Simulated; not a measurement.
zinc blende BP, (111) cell, strained to BAs (held in plane at the lattice of BAs): strain +5.74 and +5.74 % in plane, -0.95 % along the normal after relaxing.

```xyz
6
Lattice="3.4008 0.0000 0.0000 -1.7004 2.9452 0.0000 0.0000 0.0000 7.8034" Properties=species:S:1:pos:R:3 pbc="T T T"
B      0.0000     0.0000    -0.0108
P      0.0000     0.0000     1.9616
B      0.0000     1.9635     2.5904
P      0.0000     1.9635     4.5627
B      1.7004     0.9817     5.1915
P      1.7004     0.9817     7.1639
```

Levels used, each named beside its values: PBE (plane waves to 420 eV, PAW); HSE06 (plane waves to 420 eV, PAW). Geometries and values that name no level are of the first. No spin–orbit coupling; PBE gaps are too small against experiment. Its k-point mesh 12×12×4, Fermi–Dirac width 0.01 eV. HSE06 ran on meshes of its own (9×9×3); its edges and gaps are taken over the mesh and over extra points off it, mostly where PBE has its edges.

All levels ran on one geometry.

```json
[
 {"level": "PBE", "mesh": "12×12×4", "gap (eV)": "1.05", "valence edge over the mean potential (eV)": "6.32", "conduction edge (eV)": "7.37"},
 {"level": "HSE06", "mesh": "9×9×3", "gap (eV)": "1.78", "valence edge over the mean potential (eV)": "5.89", "conduction edge (eV)": "7.67"}
]
```
